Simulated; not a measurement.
A structure of Sc-slab on hBN (a run towards one local minimum of the spacing) (layers strained to one cell) off equilibrium:

```
CELL_PARAMETERS angstrom
      6.63771     0.00000     0.00000
     -3.31885     5.74843     0.00000
      0.00000     0.00000    28.75000
ATOMIC_POSITIONS crystal
  B  0.19048 0.23809 0.33043
  B  0.33333 0.66667 0.33043
  B  0.47619 0.09524 0.33043
  B  0.61905 0.52381 0.33043
  B  0.76190 0.95238 0.33043
  B  0.90476 0.38095 0.33043
  B  0.04762 0.80952 0.33043
  N  0.23810 0.04762 0.33043
  N  0.38095 0.47619 0.33043
  N  0.52381 0.90476 0.33043
  N  0.66667 0.33333 0.33043
  N  0.80952 0.76190 0.33043
  N  0.95238 0.19048 0.33043
  N  0.09524 0.61905 0.33043
  Sc 0.16667 0.83333 0.40348
  Sc 0.16667 0.33333 0.40348
  Sc 0.66667 0.83333 0.40348
  Sc 0.66667 0.33333 0.40348
  Sc 0.00000 0.00000 0.49217
  Sc 0.00000 0.50000 0.49217
  Sc 0.50000 0.00000 0.49217
  Sc 0.50000 0.50000 0.49217
  Sc 0.16667 0.83333 0.58087
  Sc 0.16667 0.33333 0.58087
  Sc 0.66667 0.83333 0.58087
  Sc 0.66667 0.33333 0.58087
  Sc 0.00000 0.00000 0.66957
  Sc 0.00000 0.50000 0.66957
  Sc 0.50000 0.00000 0.66957
  Sc 0.50000 0.50000 0.66957
```

Method: PBE+D3(BJ) (plane waves to 420 eV, PAW). No spin–orbit coupling. Its k-point mesh 6×6×1, Fermi–Dirac width 0.05 eV. A dipole correction is on.

**Question.** What forces act on the atoms (eV/Å, in the order given)?

**Answer.** 
```csv
atom,Fx,Fy,Fz
B1,0.109,-0.219,-1.731
B2,0.000,0.000,0.942
B3,-0.091,-0.462,0.589
B4,-0.355,0.310,0.589
B5,0.135,0.204,-1.731
B6,0.446,0.152,0.589
B7,-0.244,0.015,-1.731
N8,0.029,-0.560,-0.308
N9,-0.250,-0.530,-0.745
N10,0.584,0.048,-0.745
N11,0.000,0.000,-1.753
N12,-0.499,0.255,-0.308
N13,0.470,0.305,-0.308
N14,-0.334,0.482,-0.745
Sc15,0.950,-0.011,1.532
Sc16,-0.466,0.828,1.532
Sc17,-0.484,-0.817,1.532
Sc18,0.000,0.000,3.114
Sc19,0.000,0.000,-0.092
Sc20,0.041,0.006,-0.010
Sc21,-0.016,-0.039,-0.010
Sc22,-0.026,0.033,-0.010
Sc23,0.006,0.023,0.156
Sc24,-0.023,-0.007,0.156
Sc25,0.017,-0.017,0.156
Sc26,0.000,0.000,0.087
Sc27,0.000,0.000,-0.165
Sc28,0.007,0.003,-0.193
Sc29,-0.001,-0.008,-0.193
Sc30,-0.006,0.004,-0.193
```
